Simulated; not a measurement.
# Be under a change: Be → Zn

The parent structure is Be in the hcp (Mg type) structure (space group P6_3/mmc, No. 194; a = 2.2568 Å, c = 3.5525 Å).

Perturbation: every Be is replaced by Zn, then cell and atoms are relaxed.

Computed with PBEsol, PAW, 420 eV (scalar-relativistic without spin-orbit coupling), earlier PAW set. k-mesh 20×20×10 (Γ-centred); smearing 0.05 eV (Fermi–Dirac), for the changed cell.

```json
[
 {"quantity": "volume per atom", "base": "7.83 Å³", "changed": "14.01 Å³", "shift": "+6.18 Å³"},
 {"quantity": "density", "base": "1.91 g/cm³", "changed": "7.75 g/cm³", "shift": "+5.84 g/cm³"},
 {"quantity": "c/a ratio", "base": "1.574", "changed": "1.768", "shift": "+0.1935"},
 {"quantity": "shortest interatomic distance", "base": "2.203 Å", "changed": "2.635 Å", "shift": "+0.4325 Å"},
 {"quantity": "band gap", "base": "zero", "changed": "zero", "shift": "–"}
]
```

No phonon test of stability was made.
